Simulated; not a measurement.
Base system: BN (space group P6_3/mmc, No. 194; a = 2.5064 Å, c = 6.6147 Å; layered, stacked along the Cartesian z axis). Axes: x lies along a and z along c of the hexagonal cell.

Level of theory: PBE-D3(BJ), no SOC.

Before the change:

- Band gap: 4.24 eV
- Pressure: 0.00 GPa
- Gap character: indirect, k = (0.267, 1/3, 0) in the run's primitive reciprocal basis → M

One thing is altered: biaxial strain −3.00 %, plane normal [001], relaxed out of plane (Cartesian); in-plane vectors clamped, the third vector and the atoms free.

What does the calculation give for the out-of-plane strain after the change?

The out-of-plane strain is -0.52 %.

How does this affect the band gap?

The band gap rises by 0.15 eV, from 4.24 eV to 4.39 eV.

Predict the new pressure.

The pressure (mean of the normal stresses, compression positive) goes from zero to 25.26 GPa.

What happens to the gap character?

The gap character does not change: it stays indirect, with the valence band maximum at the same k-point near K, (0.267, 1/3, 0) in the reciprocal basis of the base cell, and the conduction band minimum at M.

Stability against distortions was not tested.
